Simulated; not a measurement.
The parent structure is ZrN in the rock salt structure (space group Fm-3m, No. 225; a = 4.586 Å; relaxed with 0.1 eV smearing). Axes: x, y, z lie along the cube axes.

Computed with Kohn–Sham DFT with the r2SCAN functional, run with PAW and 500 eV plane waves, no SOC.

Before the change:

```
Quantity   Result
--------  -------
Pressure  0.0 GPa
```

One thing is altered: biaxial strain +0.86 %, plane normal [110], relaxed out of plane (Cartesian); in-plane vectors clamped, the third vector and the atoms free.

Q: Estimate the effect on the pressure and energy relative to the base.

A: The pressure (mean of the normal stresses, compression positive) goes from zero to -2.8 GPa; the energy rises by 2.8 meV/atom.

A biaxial case was relaxed in a doubled cell and then solved in the primitive one. No phonon test of stability was made. All final runs are without spin polarisation. An odd electron count without spin: ZrN.
